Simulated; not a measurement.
Take Ca in the fcc (Cu type) structure (space group Fm-3m, No. 225; a = 5.569 Å; relaxed with 0.1 eV smearing) as the base. Axes: x, y, z lie along the cube axes.

Calculations: plane-wave PAW DFT at the r2SCAN level (unnamed code 500 eV), no spin-orbit coupling, earlier PAW set.

A first run, uniaxial strain ε_zz = −1.75 %, gives secant values C11 ≈ 23 GPa and C12 ≈ 16 GPa from its stress. A second run applies isotropic strain +2.80 %.

Q: What does linear elasticity predict for the bulk modulus −ΔP/(ΔV/V₀) in the second run, and what does the run give?

A: Linear elasticity: (C11 + 2 C12)/3 = 18 GPa. The run gives 15 GPa; any difference comes from nonlinear terms at these strains and numerical noise.

Whether these cells are dynamically stable was not tested.
